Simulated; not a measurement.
Consider interstitial Li in rock-salt LiF, charge state +1. Method: PBE, PAW (plane waves to 420 eV).

64-site cell at the relaxed PBE lattice, the Γ point alone, smearing 0.01 eV, spin-restricted, no finite-size correction. No zero-point or tunnelling terms. The charge state is imposed; whether it is stable for some Fermi level was not computed. Sites that were not tried may lie lower.

Barriers: single points on a 2×2×2 k-point mesh shifted by half a step at the bands' geometries.

The step: several atoms move together, Li the farthest; the atom moves 1.67 Å along (-0.19, 0.31, -0.19) of the unit cell; the moving atom starts with neighbours 3 F at 1.84, F at 2.30, 2 F at 2.31; Li at 2.18 Å and ends with 4 F at 1.76; 4 Li at 2.18 Å.

### Question
Give the migration barrier of this step at the level PBE, PAW.

### Answer
0.55 eV, the same both ways. At the saddle the moving atom has neighbours 2 F at 1.72, F at 1.80, F at 2.07; Li at 2.21 Å. The saddle point's order was not checked, and it lies on a symmetry element of the cell, where a band can be held.
